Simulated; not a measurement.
The parent structure is C in the diamond structure (space group Fd-3m, No. 227; a = 3.5716 Å). Axes: x, y, z lie along the cube axes.

All numbers come from PBE (plane waves to 420 eV, PAW, no spin-orbit coupling).

Now apply this change: tensile biaxial strain of 2.08 % in the plane normal to [111], as in epitaxy on a mismatched substrate; the out-of-plane cell vector and the atoms relax.

**Question.** Estimate the effect on the out-of-plane strain.

**Answer.** The out-of-plane strain comes out as -0.21 %.

**Question.** How does this affect the in-plane stress?

**Answer.** The mean in-plane stress (compression positive) comes out as -23.2 GPa.

Stability against distortions was not tested.

The program is an electronic-structure code.
